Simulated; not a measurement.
Consider Be in the hcp (Mg type) structure (space group P6_3/mmc, No. 194; relaxed with 0.1 eV smearing).

```yaml
crystal:
  lattice:
    - [2.26274, 0.00000, 0.00000]
    - [-1.13137, 1.95959, 0.00000]
    - [0.00000, 0.00000, 3.56641]
  atoms:
    - { symbol: Be, position: [0.66667, 0.33333, 0.75000] }
    - { symbol: Be, position: [0.33333, 0.66667, 0.25000] }
```

Cartesian axes are those of the cell as printed.

All numbers come from PBE, PAW, 420 eV (no spin-orbit coupling).

It is then changed as follows: the cell is stretched by 2.50 % along x with no lateral relaxation; the atoms relax in the strained cell.

Q: Predict the stress tensor and what it implies for the stiffness.

A: Stress of the strained cell less that of the base (GPa, compression positive):
```
   -6.9     0.0     0.0
    0.0    -0.9     0.0
    0.0     0.0    -0.5
```

Then −Δσ_ii/ε with ε = 0.0250 gives secant stiffness values (nonlinear terms included at this strain): C11 ≈ 275 GPa, C12 ≈ 35 GPa and C13 ≈ 19 GPa.

As a check, the harmonic strain energy −½ V₀ Δσ:ε is 4.2 meV/atom; the computed energy rise is 4.4 meV/atom.

No phonon test of stability was made.
